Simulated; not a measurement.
A structure of bcc V (1 1 1) on wurtzite CdS (0 0 1) (film strained to the substrate, started from cuts of the bulks and a machine-learned relaxation; slabs Cd4S4 and V12, which can lie off the formulas) off equilibrium:

```
CELL_PARAMETERS angstrom
      4.19632     0.00000     0.01680
      2.09816     3.63412     0.09168
      1.68111     1.53773    25.33605
ATOMIC_POSITIONS crystal
  Cd 0.12660 0.64856 0.01849
  Cd 0.61102 0.67380 0.15623
  S  0.28182 0.36316 0.12019
  S  0.59854 0.61673 0.25870
  Cd 0.26036 0.26489 0.29239
  Cd 0.56030 0.56286 0.42635
  S  0.23129 0.24293 0.39733
  S  0.51659 0.24694 0.56530
  V  0.84598 0.55093 0.62186
  V  0.18106 0.90051 0.58969
  V  0.17084 0.84274 0.69242
  V  0.50827 0.19613 0.65839
  V  0.49588 0.13486 0.76172
  V  0.83332 0.48942 0.72619
  V  0.82099 0.42591 0.83093
  V  0.15846 0.77993 0.79686
  V  0.14450 0.71678 0.90202
  V  0.48332 0.07211 0.86508
  V  0.46944 0.01248 0.96428
  V  0.80614 0.36306 0.93666
```

The numbers are results of PBE (plane waves to 420 eV, PAW), not measurements. Scalar-relativistic, without spin–orbit coupling; the runs are not spin-polarised. Its k-point mesh 9×9×1, Fermi–Dirac width 0.05 eV.

What forces act on the atoms (eV/Å, in the order given), and what is the pressure?


```
atom      Fx      Fy      Fz
----  ------  ------  ------
Cd1    0.059  -0.180   0.424
Cd2    0.000  -0.053  -0.301
S3    -0.068   0.243   0.018
S4     0.000   0.056   0.232
Cd5    0.000   0.005  -0.121
Cd6   -0.048  -0.064   0.069
S7     0.013   0.025   0.098
S8    -0.006  -0.006  -0.103
V9    -0.014   0.001  -0.779
V10    0.081   0.005   0.391
V11   -0.007  -0.005   0.025
V12   -0.024  -0.034   0.409
V13   -0.004  -0.007   0.063
V14    0.002  -0.001   0.042
V15   -0.008   0.024  -0.019
V16   -0.003   0.012  -0.110
V17    0.007  -0.007   0.674
V18   -0.021  -0.009   0.254
V19    0.015  -0.002  -1.131
V20    0.026  -0.002  -0.134
```

Pressure: -1.16 GPa.
